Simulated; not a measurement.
One thermal frame of CoSi2 (fluorite type), cell Co32Si64, started from the crystal [in the run: it stayed crystalline; mean temperature 1511 K (target 1470 K); density 4.71 g/cm³, volume +5 % from the start crystal's], 1470 K, computed (plane waves, PAW) at several levels on the same positions and k-sampling (one point, (1/4, 1/4, 1/4)); no spin polarisation or spin-orbit coupling.

The frame comes from MD with PBE. The base level is PBE (cutoff 420 eV), whose static pressure on this k-sampling is -0.5 GPa. On the run's last frame a denser k-mesh moved the forces by 0.036 eV/Å rms, the static pressure by 0.02 GPa and the free energy by 3 meV/atom, which is about how far such values are converged. That check is the base level's. Differences between levels on one k-sampling err less than the absolute values. Cutoffs of the other levels: 500 eV for r2SCAN, the files' default (420 eV for most) otherwise. Volume per atom 13.53 Å³.

```json
[
 {"level": "PBE", "static pressure less the base's (GPa)": "0", "rms force change from the base (eV/Å)": "0", "cost": "(base)"},
 {"level": "r2SCAN", "static pressure less the base's (GPa)": "[?]", "rms force change from the base (eV/Å)": "[?]", "cost": "(not compared)"}
]
```

Some entries are withheld; supply them.


- r2SCAN, static pressure less the base's (GPa): -4.3
- r2SCAN, rms force change from the base (eV/Å): 0.06

The program is an electronic-structure code.
